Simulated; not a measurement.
Base system: Ge in the diamond structure (space group Fd-3m, No. 227; a = 5.700 Å). Axes: x, y, z lie along the cube axes.

All numbers come from an electronic-structure code, PBE-D3(BJ), PAW, cutoff 420 eV, without spin-orbit coupling.

One change was made to it. Results:

```json
[
 {"quantity": "energy relative to the base (free energy F)", "base": "0 meV/atom", "after": "+3.0 meV/atom"},
 {"quantity": "shortest interatomic distance", "base": "2.468 Å", "after": "2.459 Å"},
 {"quantity": "largest internal atomic displacement", "base": "–", "after": "0.011 Å"},
 {"quantity": "space group", "base": "Fd-3m (No. 227)", "after": "Imma (No. 74)"}
]
```

Problem. Name the change that was made.
A. biaxial strain +2.51 %, plane normal [111]
B. tensor shear ε_xz = −1.37 %
C. strain tensor (xx, yy, zz, yz, xz, xy) = (−0.74, +0.17, +0.70, −0.94, −0.27, +1.33) %
D. isotropic strain +0.52 %
E. uniaxial strain ε_xx = −0.47 %

Solution. B, tensor shear ε_xz = −1.37 %. For comparison, the energy relative to the base in the other runs: biaxial strain +2.51 %, plane normal [111] (cell relaxed along the normal) gives +13 meV/atom; isotropic strain +0.52 % gives +1.1 meV/atom; strain tensor (xx, yy, zz, yz, xz, xy) = (−0.74, +0.17, +0.70, −0.94, −0.27, +1.33) % gives +4.9 meV/atom; uniaxial strain ε_xx = −0.47 % gives +0.2 meV/atom.

Germanium is a semiconductor, but PBE closes its gap almost or wholly. The smallest strain energies can therefore depend on the k-mesh (10 × 10 × 10 here) and the 0.05 eV smearing. Each relaxation kept the symmetry of its starting cell; stability was not tested. The base started in C2/m and relaxed to Fd-3m at this level.
